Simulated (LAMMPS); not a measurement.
Segregation of Au to boundaries in Cu (fcc) at 0 K.

Computed with classical force field (static), pair style eam, the elements' _u3.eam files (universal-3 set of Foiles, Baskes and Daw); code LAMMPS.

```
boundary                         strongest binding  binding sites  boundary energy
-------------------------------  -----------------  -------------  ---------------
Σ11 symmetric tilt [1-10] (332)           -0.35 eV           40 %       0.693 J/m²
Σ17 symmetric tilt [001] (410)            -0.63 eV           40 %       0.899 J/m²
Σ17 symmetric tilt [1-10] (223)           -0.22 eV           33 %       0.583 J/m²
Σ21 symmetric tilt [111] (4-51)           -0.45 eV           47 %       0.751 J/m²
Σ27 symmetric tilt [1-10] (552)           -0.25 eV           73 %       0.828 J/m²
Σ3 symmetric tilt [1-10] (112)            -0.19 eV           53 %       0.558 J/m²
Σ37 symmetric tilt [001] (610)            -0.66 eV           50 %       0.814 J/m²
Σ39 symmetric tilt [111] (5-72)           -0.49 eV           70 %       0.867 J/m²
Σ51 symmetric tilt [1-10] (772)           -0.35 eV           47 %       0.810 J/m²
Σ65 symmetric tilt [001] (810)            -0.67 eV           47 %       0.731 J/m²
Σ89 symmetric tilt [001] (850)            -0.49 eV           53 %       0.822 J/m²
```
